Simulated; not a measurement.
## Pt: strain along the normal

Pt (fcc, Fm-3m, 15.667 Å³/atom at rest) under an equal strain ε in the (001) plane with the normal axis free, as in a coherent film. PBE in a plane-wave DFT program (PAW, default set), 420 eV, 28×28×28 Γ-centred mesh, Fermi-Dirac smearing 0.10 eV; ions are relaxed within the symmetry of each cell.

Here s stands for strain and y for normal strain.

```
strain (%)  normal strain (%)
----------  -----------------
-3.00                       ?
-1.50                    2.10
-1.00                    1.40
-0.50                    0.70
0.00                     0.00
0.50                    -0.71
1.00                    -1.42
1.50                    -2.14
```

Fit y of the 7 rows that show it with a straight line. Means: s 0, y -0.010. About the means, the sum of products is -9.8850 and the sum of squares of s is 7.0000; the slope is their ratio. Least squares gives y = -0.010 - 1.4121·s. Residuals (row less fit): -0.008, -0.002, 0.004, 0.010, 0.006, 0.002, -0.012; standard error 0.009 (degrees of freedom: 5). The slope, -1.41 ± 0.00, is the elastic response of the normal axis, −2C12/C11 for this plane.

Task: Predict the withheld y at s = -3.00 from the fit, and compare with the calculation.

Result: y = -0.010 - 1.4121 × (-3.0) = 4.226%. The calculation gives 4.23%, which the fit meets to the printed digits. The row lies outside the fitted rows, so this is an extrapolation. From the scatter of the fitted rows alone, a prediction at this place has a standard error of 0.013%, so the miss is 0.3 times that.

In a metal these values are sensitive to mesh and smearing; energies are taken to zero smearing, stresses follow the free energy. Rows are the converged runs of the series near zero and its far end; series whose fitted rows scatter by over a few per cent of the range, as at a crossing or softening among them, aren't shown in this form. Most that stay on the fit to the last digits aren't either.
